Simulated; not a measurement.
# A computed series for YN: response to strain

Consider YN in the rock salt structure (space group Fm-3m, No. 225).

```xyz
2
Lattice="0.0000 2.4529 2.4529 2.4529 0.0000 2.4529 2.4529 2.4529 0.0000" Properties=species:S:1:pos:R:3 pbc="T T T"
Y      2.4529     2.4529     2.4529
N      0.0000     0.0000     0.0000
```

Cartesian axes are those of the cell as printed.

Strains are applied to the cell and any free atomic positions relax; under biaxial strain the out-of-plane vector relaxes too.

Levels (PAW): PBE (420 eV, spin-orbit coupling left out); PBEsol (420 eV, without spin-orbit coupling).

The base cell above is that of PBE; each level relaxes its own structures.

Notes on the quantities. energy relative to the base: free energy F.

```json
[
 {"case": "biaxial strain +3.61 %, plane normal [001], relaxed out of plane", "energy relative to the base, PBE": "+37 meV/atom", "energy relative to the base, PBEsol": "+39 meV/atom"},
 {"case": "uniaxial strain ε_yy = −3.43 %", "energy relative to the base, PBE": "+20 meV/atom", "energy relative to the base, PBEsol": "+21 meV/atom"},
 {"case": "tensor shear ε_xz = −3.61 %", "energy relative to the base, PBE": "+30 meV/atom", "energy relative to the base, PBEsol": "+29 meV/atom"},
 {"case": "tensor shear ε_xy = −0.58 %", "energy relative to the base, PBE": "+0.8 meV/atom", "energy relative to the base, PBEsol": "+0.8 meV/atom"}
]
```

The two levels differ by at most about 2.8 meV/atom. They put the cases in the same order.

A case with no gap was solved on a k-mesh chosen for an insulator, which is coarse for it. Stability against distortions was not tested. The base started in Pnma and relaxed to Fm-3m at this level. All final runs are without spin polarisation.
